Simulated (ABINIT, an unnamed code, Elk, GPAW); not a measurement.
# One structure in several programs: SrVO₃ (Pm-3m, 5 atoms in the cell)

Self-consistent single point.

```xyz
5
Lattice="3.9692 0.0000 0.0000 0.0000 3.9692 0.0000 0.0000 0.0000 3.9692" Properties=species:S:1:pos:R:3 pbc="T T T"
Sr     0.0000     0.0000     0.0000
V      1.9846     1.9846     1.9846
O      1.9846     0.0000     1.9846
O      0.0000     1.9846     1.9846
O      1.9846     1.9846     0.0000
```
Moments meant for the start (each program seeds them in its own way; μB, in the order of the atoms Sr V O O O): 0.0 2.0 0.0 0.0 0.0.

Shared settings, as the unnamed code writes them: kpoints.mp_grid.grid = 4 4 4; scf.occupations.method = gaussian; scf.occupations.width = 0.1 eV. Potentials and cutoffs stand in the table.

| code | model | size of the net moment (μB/atom) | cutoff |
|---|---|---|---|
| GPAW | PBE, GPAW PAW datasets PBE (gpaw-data 1.0.1) | 0.13 | 900 eV |
| unnamed code | PBE, default PAW files | 0.13 | default |
| Elk | PBE, all-electron FP-LAPW, Elk's shipped species files, APW+lo basis with extra local orbitals | 0.13 | rgkmax 7.5 |
| ABINIT | PBE, norm-conserving pseudopotentials (PseudoDojo nc-sr-05 PBE standard) | 0.13 | 1143 eV |

All four runs kept a net moment, well below the 2 μB per cell of the start. Only this ferromagnetic start was tried; real SrVO₃ is a paramagnetic metal.

The spread over the programs that give each value: size of the net moment within 0.00 μB/atom.

Elk treats all electrons, but the usual bases taken here (sphere radii, linearisation, local orbitals, empty states) were not tested for convergence, so the values are no reference for the others. 

On the base mesh (7 7 7) the unnamed code gave a net moment of 0.87 μB per cell of 5 atoms.

The values differ from the base mesh's, so the mesh still matters here: the table compares the programs at equal settings.

The starting cell comes from a database of computed structures (which also holds hypothetical and non-ambient phases and stackings), without a prior relaxation at this level. Its lattice was rescaled by a random factor within 2.5 % of one.

Left out of this page: Quantum ESPRESSO (failed or unconverged).

Keys are those of the unnamed code.
